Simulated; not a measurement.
Start of a relaxation of TiS2 on TaS2 (TaS2 trigonal-prismatic (1H); TiS2 octahedral (1T); layers strained to one cell):

```
CELL_PARAMETERS angstrom
      3.31285     0.00000     0.00000
     -1.65642     2.86901     0.00000
      0.00000     0.00000    27.10000
ATOMIC_POSITIONS crystal
  S  0.66667 0.33333 0.33210
  Ta 0.33333 0.66667 0.39004
  S  0.66667 0.33333 0.44797
  S  0.00000 0.00000 0.56236
  Ti 0.66667 0.33333 0.61513
  S  0.33333 0.66667 0.66790
```

All values below come from PBE (plane waves to 420 eV, PAW). No spin–orbit coupling; the runs are not spin-polarised. Its k-point mesh 15×15×1, Fermi–Dirac width 0.05 eV. A dipole correction is on.

Without a dispersion term the force test is met over a range of spacings. Held fixed: the whole cell; free forces relaxed under 0.012 eV/Å.

Problem. What does it relax into, and how much energy is released?

Solution. The energy falls by 0.041 eV, and the end has space group P3m1, which the start had and the run cannot lower; the largest move of an atom within the cell is 0.465 Å (S6).

```
CELL_PARAMETERS angstrom
      3.31285     0.00000     0.00000
     -1.65642     2.86901     0.00000
      0.00000     0.00000    27.10000
ATOMIC_POSITIONS crystal
  S  0.66667 0.33333 0.31609
  Ta 0.33333 0.66667 0.37409
  S  0.66667 0.33333 0.43207
  S  0.00000 0.00000 0.57714
  Ti 0.66667 0.33333 0.63107
  S  0.33333 0.66667 0.68504
```
